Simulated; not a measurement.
BaSnO₃ under load (space group P4/mmm), PBEsol with spin-orbit coupling, rigid bands run with an electronic-structure code. Condition of this run: uniaxial stress zz = -1 GPa (compression positive) (the target of the relaxation). Band gap 0.83 eV, N_c = 1.73e18 cm⁻³ and N_v = 3.03e20 cm⁻³ at 300 K, conductivity masses along z (a = (4.12, 0.00, 0.00) Å; b = (0.00, 4.12, 0.00) Å; c = (0.00, 0.00, 4.14) Å) of 0.168 mₑ (electrons) and 2.11 mₑ (holes). Take k_BT = 0.02585 eV.

Question: What thermal injection velocity √(2k_BT/πm) limits a ballistic channel along the direction named?

Answer: 1.31e7 cm/s for electrons and 3.70e6 cm/s for holes, a ratio of √(m_h/m_e) = 3.54, for dilute carriers.

Question: What built-in voltage has an abrupt junction with N_A = 1e16 and N_D = 1e17 cm⁻³, all dopants ionised?

Answer: V_bi = E_g/e − (k_BT/e) ln(N_c N_v/(N_A N_D)) = 0.83 − 0.02585 × 13.17 = 0.49 V, for the computed gap.

Question: Find the intrinsic carrier density and the intrinsic Fermi level.

Answer: n_i = √(N_c N_v) exp(−E_g/2k_BT) = 2.29e19 × exp(−16.05) = 2.4e12 cm⁻³. The level lies (k_BT/2) ln(N_v/N_c) = 67 meV from mid-gap (positive towards the conduction band). Each 0.1 eV added to the gap lowers n_i by a factor of 6.9.

Rigid bands with the computed gap; masses take one relaxation time for all states. PBEsol puts the gap of BaSnO₃ far too low, so the real material has a much higher built-in voltage and an intrinsic density lower by many orders of magnitude.
